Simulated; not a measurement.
Reference: monolayer GeS, PBE, rigid bands (plane waves, PAW, scalar-relativistic); axes and stresses refer to this cell.

```
CELL_PARAMETERS angstrom
      3.63854     0.00000     0.00000
      0.00000     4.52713     0.00000
      0.00000     0.00000    18.67823
ATOMIC_POSITIONS crystal
  Ge 0.75000 0.86851 0.56881
  Ge 0.25000 0.36851 0.43119
  S  0.25000 0.50609 0.55663
  S  0.75000 0.00609 0.44337
```

hole mass along x: 1.85 mₑ
electron mass along x: 0.63 mₑ
hole conductivity mass: 0.70 mₑ

Task: Change: biaxial strain +2 %. What happens to hole mass along x, electron mass along x, hole conductivity mass?

Result: hole mass along x rises to 2.5 mₑ; electron mass along x rises to 0.82 mₑ; hole conductivity mass goes up to 0.84 mₑ.

Masses are for dilute carriers at 300 K, harmonic means over directions unless an axis is named. Spin-orbit coupling is left out. The structure type is held under load, also where the real crystal would transform.
